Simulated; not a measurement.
How the band gap of brucite Mg(OH)₂ (model structure) moves with the method

No measured value is used here.

```
level (code)     value (eV)  cell (Å³/atom)
---------------  ----------  --------------
LDA           4.67            7.39
PBE           4.15            8.52
PBEsol        4.37            7.87
r²SCAN        5.19            8.01
HSE06         6.15            8.24
PBE0          7.06            8.01
```

Computed values are for a static lattice.  LDA, PBE, PBEsol, r²SCAN, HSE06, PBE0: the gap is read on the k mesh or supercell of the run alone and can be too large. Values are at the level's own equilibrium cell; PBE0 at the r²SCAN cell. The program's density-functional and Hartree–Fock values are scalar-relativistic unless marked +SOC, with PAW data made under PBE.

The model cell has the known layered structure of the mineral brucite (space group P-3m1), with each O–H bond held along the c axis by symmetry.

The program is a first-principles code.
